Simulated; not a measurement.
Surface: beta-cristobalite SiO2(111) with single silanols, 2x2 cell, lowest Si atoms H-capped and held; cell 10.3 x 10.3 Å at 60°; in-plane lattice constant set by hand; about 7 Å thick over the host's atoms, 24 atoms held. Calculation: PBE-D3(BJ) (plane waves to 420 eV, PAW). k mesh 1 x 1 x 1. The slab states were run without spin polarisation. A thicker slab, a larger cell or a denser mesh can move such energies by a tenth of an eV or more. All energies are electronic energies at 0 K, without vibrations. Each state was relaxed from one prepared geometry.

End state of this step: GeCl4 exchanges a ligand with a surface O-H group and HCl forms. Atoms near the product:

```csv
atom,x (Å),y (Å),z (Å)
Si(0),5.105,9.046,7.594
Si(5),4.826,6.031,6.625
O(16),5.012,7.645,6.787
O(27),3.344,5.630,7.138
O(48),4.774,8.692,9.183
H(49),4.691,9.459,9.771
H(51),4.148,7.360,10.096
O(52),2.553,4.070,9.188
H(53),2.903,4.770,9.774
Ge(a0),8.009,4.998,10.621
Cl(a1),3.719,6.479,10.993
Cl(a2),6.873,4.165,12.212
Cl(a3),7.475,7.073,10.352
Cl(a4),10.095,4.863,11.027
```

Problem. What energy does it take to move HCl into the gas, one a cell, with the surface relaxed behind it, and what are its closest contacts before it leaves?

Solution. 0.51 eV. Its closest contacts to the rest of the cell: H(51)...O(48) 1.73 Å, H(51)...H(49) 2.19 Å, Cl(a1)...H(53) 2.25 Å.

The cristobalite slab is an idealised model of a hydroxylated silica surface, not a relaxed bulk phase.
